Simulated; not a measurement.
## Ca(OH)2 (P-3m1, No. 164)

Computed with RPBE (plane waves, PAW).

Run with plane-wave cutoff 520 eV, scalar-relativistic PAW data made under PBE.

Cell (relaxed at this level):

```cif
data_H2CaO2
_chemical_formula_sum 'Ca1 H2 O2'
_space_group_name_H-M_alt 'P 1'
_space_group_IT_number 1
_cell_length_a 3.69116
_cell_length_b 3.69116
_cell_length_c 5.68414
_cell_angle_alpha 90.000
_cell_angle_beta 90.000
_cell_angle_gamma 120.000
loop_
_space_group_symop_operation_xyz
  'x, y, z'
loop_
_atom_site_label
_atom_site_type_symbol
_atom_site_fract_x
_atom_site_fract_y
_atom_site_fract_z
_atom_site_occupancy
Ca1 Ca 0.00000 0.00000 0.00000 1
H1 H 0.33333 0.66667 0.62830 1
H2 H 0.66667 0.33333 0.37170 1
O1 O 0.33333 0.66667 0.79851 1
O2 O 0.66667 0.33333 0.20149 1
```

```yaml
equilibrium_volume_per_atom: 13.39 Å³/atom
lattice_constant_a: 3.689 Å
lattice_parameter_c: 5.681 Å
```

Note: the cell is over a tenth larger than the published one: the level's own overestimate first of all, though another phase or state, or a fault of the published cell, is possible; the relaxation could not lower the start's symmetry, so the cell can be a saddle point above a distorted one; the bulk modulus comes from volumes at which shape and atoms were relaxed.

Static lattice: no zero-point or thermal effects.

Computing time: roughly 9 core-minutes.
